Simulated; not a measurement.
S on the 1x1 (111) surface of ScAl3 (cut with top plane 3 Al + Sc), one in a 1x1 cell, energies for each (29.2 Å²). Energies are against ⅛ S8(g), without zero-point or thermal terms; each row is named by its start.

Host crystal: ScAl3, a metal or without a clear band gap (PBE).

Computed with PBE (plane waves to 420 eV, PAW).

### Question
Which site binds most strongly?
(A) hollow Al-Al-Sc over Al at depth 4.9 Å
(B) top Sc
(C) hollow Al-Al-Sc over Al at depth 2.5 Å

### Answer
A, hollow Al-Al-Sc over Al at depth 4.9 Å. Adsorption energies: hollow Al-Al-Sc over Al at depth 4.9 Å -2.31 eV; hollow Al-Al-Sc over Al at depth 2.5 Å -2.26 eV; top Sc -0.56 eV.
